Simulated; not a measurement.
Results of BLYP (PAW) for cubic perovskite RbZnF₃.

Run with plane-wave cutoff 520 eV, 8×8×8 k mesh, Fermi–Dirac smearing 0.01 eV, scalar-relativistic PAW data made under PBE.

Pressure at four volumes; x = ln(V/15.120 Å³). One pressure is withheld.

```json
[
 {"V (Å³/atom)": "14.213", "x": "-0.0619", "P (GPa)": "?"},
 {"V (Å³/atom)": "14.515", "x": "-0.0408", "P (GPa)": "2.90"},
 {"V (Å³/atom)": "15.120", "x": "0.0000", "P (GPa)": "0.01"},
 {"V (Å³/atom)": "16.027", "x": "0.0583", "P (GPa)": "-3.25"}
]
```

Problem. Pass a parabola P(x) through the three rows shown, estimate the bulk modulus and its pressure derivative near zero pressure, and predict the withheld pressure.

Solution. Slopes between the rows: (0.01 − (2.90))/(0.0000 − (-0.0408)) = -70.83 and (-3.25 − (0.01))/(0.0583 − (0.0000)) = -55.92 GPa. Their difference over the span 0.0991 is c = 14.91/0.0991 = 150.5 GPa, so P(x) = 2.90 + (-70.83)(x − (-0.0408)) + 150.5 (x − (-0.0408))(x − (0.0000)). At the middle row B = −dP/dx = −[-70.83 + 150.5 × 0.0408] = 64.7 GPa, and B′ = dB/dP = 2c/B = 4.7. At x = -0.0619 the parabola gives 4.59 GPa; the run gives 4.61 GPa. The Birch–Murnaghan fit to the energies at all volumes has B0 = 64.2 GPa and B′ = 4.8.

Note: the volume lies 8 % above that of the published cell.

The program is a quantum-chemistry and plane-wave code.
